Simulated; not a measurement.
Defect migration in tetragonal SrTiO3: Sc-vacancy pair (Sc on one host Ti site, one O site vacant), charge state +1. Method: PBE, PAW (plane waves to 420 eV).

80-site cell at the relaxed PBE lattice, one k-point at (0.250, 0.250, 0.250), smearing 0.01 eV, spin-restricted, no finite-size correction. Energies are static. The charge state is imposed; whether it is stable for some Fermi level was not computed. Forms of the defect that were not tried may lie lower. The start lies 0.13 eV above the lowest site run (PBE).

Barriers: single points on a 2×2×2 k-point mesh shifted by half a step at the bands' geometries.

The step: a nearby O atom hops onto the vacant site (Sc-vacancy distance between ideal sites 1.97 → 4.41 Å). Atoms about the jump, Cartesian Å from the middle of the jump, before and after:

```tsv
atom	x0	y0	z0	x1	y1	z1
O1	0.54	-0.56	0.77	-0.54	0.56	-0.77
Ti2	-0.84	0.75	1.14	-1.02	0.86	1.03
Sr3	2.06	0.76	-0.97	2.01	0.82	-0.96
Sr4	-0.85	-2.12	-0.96	-0.88	-2.04	-0.95
O5	-2.15	-0.58	0.81	-2.10	-0.73	1.03
O6	0.53	2.13	0.81	0.48	2.29	1.02
O7	0.58	-0.65	-2.59	0.49	-0.83	-2.95
O8	2.08	-2.13	-0.90	1.91	-1.92	-0.90
Ti9	1.94	-2.03	0.94	2.05	-2.17	1.06
O10	-0.81	0.75	2.95	-0.58	0.61	2.85
Sc11	-0.83	0.76	-2.96	-0.79	0.74	-2.90
O12	-2.16	2.12	0.81	-2.36	2.05	0.98
O13	0.55	-3.37	1.06	0.38	-3.08	1.03
O14	3.34	-0.61	1.07	3.25	-0.59	1.02
O15	0.59	2.18	-2.62	0.76	2.10	-2.91
O16	-2.25	-0.64	-2.63	-2.41	-0.52	-2.92
Sr17	2.06	0.77	2.95	2.01	0.81	3.09
Sr18	-0.85	-2.13	2.95	-0.86	-2.04	3.06
O19	1.80	-1.86	3.03	1.94	-1.94	2.95
Sr20	-0.85	3.66	-0.97	-0.81	3.61	-0.93
Ti21	1.91	-1.99	-2.97	1.90	-2.01	-2.86
```

Task: Where do these atoms stand at the saddle point, and how high is it?

Result: 
```
atom      x      y      z
----  -----  -----  -----
O1     0.08  -0.07  -0.03
Ti2   -0.96   0.84   1.09
Sr3    2.08   0.77  -1.02
Sr4   -0.85  -2.11  -0.99
O5    -2.30  -0.58   1.09
O6     0.43   2.36   1.05
O7     0.53  -0.76  -2.81
O8     2.05  -2.06  -0.93
Ti9    2.04  -2.14   0.96
O10   -0.69   0.69   2.93
Sc11  -0.80   0.75  -2.98
O12   -2.25   2.11   0.62
O13    0.42  -3.15   1.02
O14    3.21  -0.56   1.06
O15    0.68   2.12  -2.73
O16   -2.33  -0.57  -2.75
Sr17   2.03   0.80   3.02
Sr18  -0.86  -2.10   3.02
O19    1.84  -1.89   2.96
Sr20  -0.81   3.66  -0.95
Ti21   1.92  -2.01  -2.97
```
It lies 0.31 eV above the start and 0.44 eV above the end. The saddle point's order was not checked.
